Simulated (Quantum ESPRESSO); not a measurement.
# Input and output of a self-consistent single point for SrYMg6 (Amm2, 8 atoms in the cell) (Quantum ESPRESSO)

Computed with LDA (PZ), GBRV 1.5 ultrasoft (LDA) pseudopotentials (plane waves; Quantum ESPRESSO 7.5).

Input:

```fortran
&control
   calculation = 'scf',
   outdir = './out',
   pseudo_dir = './',
   tprnfor = .true.,
   tstress = .true.,
/
&system
   ibrav = 0,
   nat = 8,
   ntyp = 3,
   ecutwfc = 40,
   ecutrho = 320,
   occupations = 'smearing',
   smearing = 'fermi-dirac',
   degauss = 0.0073499,
/
&electrons
   conv_thr = 1.0e-11,
   mixing_beta = 0.3,
/
ATOMIC_SPECIES
Sr    87.6200  sr_lda_v1.uspp.F.UPF
Y     88.9058  y_lda_v1.4.uspp.F.UPF
Mg    24.3050  mg_lda_v1.4.uspp.F.UPF
CELL_PARAMETERS angstrom
   5.260140000     0.000000000     0.000000000
   0.000000000     3.546355000     5.843935000
   0.000000000    -3.546355000     5.843935000
ATOMIC_POSITIONS angstrom
Sr    0.000000000    0.000000000    6.990748804
Y     2.630070000    0.000000000   10.565016329
Mg    2.630070000   -1.971489672    7.762615739
Mg    2.630070000    1.971489672    7.762615739
Mg    2.630070000    0.000000000    4.743171403
Mg    0.000000000   -1.639267135    3.978200312
Mg    0.000000000    1.639267135    3.978200312
Mg    0.000000000    0.000000000    0.971028240
K_POINTS automatic
4 3 3  0 0 0
```

Log, with long lists cut:

```
     Message from routine setup:
     using ibrav=0 with symmetry is DISCOURAGED, use correct ibrav instead
     G-vector sticks info
     --------------------
     sticks:   dense  smooth     PW     G-vecs:    dense   smooth      PW
     Sum        3277    1625    463               142265    50191    7673

     bravais-lattice index     =            0
     lattice parameter (alat)  =       9.9402  a.u.
     unit-cell volume          =    1471.3347 (a.u.)^3
     number of atoms/cell      =            8
     number of atomic types    =            3
     number of electrons       =        81.00
     number of Kohn-Sham states=           49
     kinetic-energy cutoff     =      40.0000  Ry
     charge density cutoff     =     320.0000  Ry
     scf convergence threshold =      1.0E-11
     mixing beta               =       0.3000
     number of iterations used =            8  plain     mixing
     Exchange-correlation=  SLA  PZ   NOGX NOGC
                           (   1   1   0   0   0   0   0)

     crystal axes: (cart. coord. in units of alat)
               a(1) = (   1.000000   0.000000   0.000000 )
               a(2) = (   0.000000   0.674194   1.110985 )
               a(3) = (   0.000000  -0.674194   1.110985 )

     reciprocal axes: (cart. coord. in units 2 pi/alat)
               b(1) = (  1.000000  0.000000 -0.000000 )
               b(2) = ( -0.000000  0.741626  0.450051 )
               b(3) = (  0.000000 -0.741626  0.450051 )

     ./sr_lda_v1.uspp.F.UPF
     Pseudo is Ultrasoft + core correction, Zval = 10.0
     Using radial grid of  883 points,  6 beta functions with:
     Q(r) pseudized with  6 coefficients,  rinner =    1.400   1.400   1.400
                                                       1.400   1.400

     ./y_lda_v1.4.uspp.F.UPF
     Pseudo is Ultrasoft + core correction, Zval = 11.0
     Using radial grid of  885 points,  6 beta functions with:
     Q(r) pseudized with  8 coefficients,  rinner =    1.200   1.200   1.200
                                                       1.200   1.200

     ./mg_lda_v1.4.uspp.F.UPF
     Pseudo is Ultrasoft, Zval = 10.0
     Using radial grid of  821 points,  7 beta functions with:
     Q(r) pseudized with  8 coefficients,  rinner =    1.200   1.200   1.200
                                                       1.200   1.200

     atomic species   valence    mass     pseudopotential
     Sr               10.00    87.62000     Sr( 1.00)
     Y                11.00    88.90580     Y ( 1.00)
     Mg               10.00    24.30500     Mg( 1.00)

      4 Sym. Ops. (no inversion) found

   Cartesian axes

     site n.     atom                  positions (alat units)
         1        Sr     tau(   1) = (   0.0000000   0.0000000   1.3290043  )
         2        Y      tau(   2) = (   0.5000000   0.0000000   2.0085048  )
         3        Mg     tau(   3) = (   0.5000000  -0.3747979   1.4757432  )
         4        Mg     tau(   4) = (   0.5000000   0.3747979   1.4757432  )
         5        Mg     tau(   5) = (   0.5000000   0.0000000   0.9017196  )
         6        Mg     tau(   6) = (   0.0000000  -0.3116394   0.7562917  )
         7        Mg     tau(   7) = (   0.0000000   0.3116394   0.7562917  )
         8        Mg     tau(   8) = (   0.0000000   0.0000000   0.1846012  )

     number of k points=    12  Fermi-Dirac smearing, width (Ry)=  0.0073
                       cart. coord. in units 2pi/alat
        k(    1) = (   0.0000000   0.0000000   0.0000000), wk =   0.0555556
        k(    2) = (   0.0000000  -0.2472088   0.1500171), wk =   0.2222222
        k(    3) = (   0.0000000   0.0000000   0.3000341), wk =   0.1111111
   [... 9 lines left out ...]

     Dense  grid:   142265 G-vectors     FFT dimensions: (  60,  75,  75)

     Smooth grid:    50191 G-vectors     FFT dimensions: (  45,  54,  54)

     Initial potential from superposition of free atoms

     starting charge      79.1680, renormalised to      81.0000

     negative rho (up, down):  6.518E-02 0.000E+00

     Self-consistent Calculation

     iteration #  1     ecut=    40.00 Ry     beta= 0.30
     Davidson diagonalization with overlap
     ethr =  1.00E-02,  avg # of iterations =  5.8

     Threshold (ethr) on eigenvalues was too large:
     Diagonalizing with lowered threshold

     Davidson diagonalization with overlap
     ethr =  7.99E-04,  avg # of iterations =  1.8

     negative rho (up, down):  6.456E-02 0.000E+00

     total energy              =    -913.50127400 Ry
     estimated scf accuracy    <       0.62745253 Ry

     iteration #  2     ecut=    40.00 Ry     beta= 0.30
     Davidson diagonalization with overlap
     ethr =  7.75E-04,  avg # of iterations =  1.0

     negative rho (up, down):  6.435E-02 0.000E+00

     total energy              =    -913.39582579 Ry
     estimated scf accuracy    <       0.19485069 Ry

     iteration #  3     ecut=    40.00 Ry     beta= 0.30
     Davidson diagonalization with overlap
     ethr =  2.41E-04,  avg # of iterations =  2.0

     negative rho (up, down):  6.459E-02 0.000E+00

     total energy              =    -913.42311010 Ry
     estimated scf accuracy    <       0.01887198 Ry

   [... 8 blocks of this kind left out ...]

     iteration # 12     ecut=    40.00 Ry     beta= 0.30
     Davidson diagonalization with overlap
     ethr =  5.11E-13,  avg # of iterations =  3.2

     negative rho (up, down):  6.550E-02 0.000E+00

     total energy              =    -913.42419347 Ry
     estimated scf accuracy    <          5.2E-11 Ry

     iteration # 13     ecut=    40.00 Ry     beta= 0.30
     Davidson diagonalization with overlap
     ethr =  1.00E-13,  avg # of iterations =  3.4

     negative rho (up, down):  6.550E-02 0.000E+00

     End of self-consistent calculation

          k = 0.0000 0.0000 0.0000 (  6267 PWs)   bands (ev):

   -69.3673 -69.3491 -69.3222 -69.3218 -69.3023 -69.3016 -37.1319 -36.8181
   -36.8062 -36.7893 -36.7885 -36.7806 -36.7741 -36.7665 -36.7646 -36.7592
   -36.7546 -36.7536 -36.7487 -36.7479 -36.7470 -36.7425 -36.7419 -36.7151
   -36.7115 -29.6514 -17.1972 -17.1340 -17.1148 -11.7718 -11.7540 -11.7466
    -0.1483   3.3130   3.3702   3.6931   4.1179   4.2063   4.7659   5.2093
     5.8996   6.3562   6.4306   7.1442   7.2980   7.4140   7.7232   7.7776
     8.7274

          k = 0.0000-0.2472 0.1500 (  6260 PWs)   bands (ev):

   -69.3673 -69.3491 -69.3221 -69.3218 -69.3023 -69.3017 -37.1321 -36.8180
   -36.8062 -36.7893 -36.7882 -36.7805 -36.7741 -36.7663 -36.7648 -36.7591
   -36.7543 -36.7541 -36.7488 -36.7479 -36.7473 -36.7425 -36.7419 -36.7149
   -36.7116 -29.6514 -17.1972 -17.1343 -17.1150 -11.7728 -11.7540 -11.7474
     0.3229   1.7788   3.1544   3.2441   4.8490   5.1081   5.2706   5.7260
     6.0382   6.2982   6.4413   6.6414   7.0502   7.6744   7.8758   8.2000
     8.7110

   [... 10 blocks of this kind left out ...]

     the Fermi energy is     5.7950 ev

!    total energy              =    -913.42419347 Ry
     estimated scf accuracy    <          5.5E-12 Ry
     smearing contrib. (-TS)   =      -0.01419685 Ry
     internal energy E=F+TS    =    -913.40999662 Ry

     The total energy is F=E-TS. E is the sum of the following terms:
     one-electron contribution =    -688.51469630 Ry
     hartree contribution      =     333.93266433 Ry
     xc contribution           =    -143.71844481 Ry
     ewald contribution        =    -415.10951984 Ry

     convergence has been achieved in  13 iterations

     negative rho (up, down):  6.550E-02 0.000E+00

     Forces acting on atoms (cartesian axes, Ry/au):

     atom    1 type  1   force =     0.00000000    0.00000000    0.00037070
     atom    2 type  2   force =     0.00000000    0.00000000    0.00190114
     atom    3 type  3   force =     0.00000000    0.00069061    0.00065172
     atom    4 type  3   force =     0.00000000   -0.00069061    0.00065172
     atom    5 type  3   force =     0.00000000    0.00000000    0.00303815
     atom    6 type  3   force =     0.00000000   -0.00319735   -0.00139139
     atom    7 type  3   force =     0.00000000    0.00319735   -0.00139139
     atom    8 type  3   force =     0.00000000    0.00000000   -0.00383064

     Total force =     0.007333     Total SCF correction =     0.000003

     negative rho (up, down):  6.550E-02 0.000E+00
          total   stress  (Ry/bohr**3)                   (kbar)     P=      -23.63
  -0.00016461   0.00000000   0.00000000          -24.22        0.00        0.00
   0.00000000  -0.00015363  -0.00000000            0.00      -22.60       -0.00
   0.00000000   0.00000000  -0.00016363            0.00        0.00      -24.07

   JOB DONE.
```

The run converged in 13 iterations.

The starting cell comes from a database of computed structures (which also holds hypothetical and non-ambient phases and stackings), without a prior relaxation at this level.

Cost on one core of a shared machine: roughly 4 min.
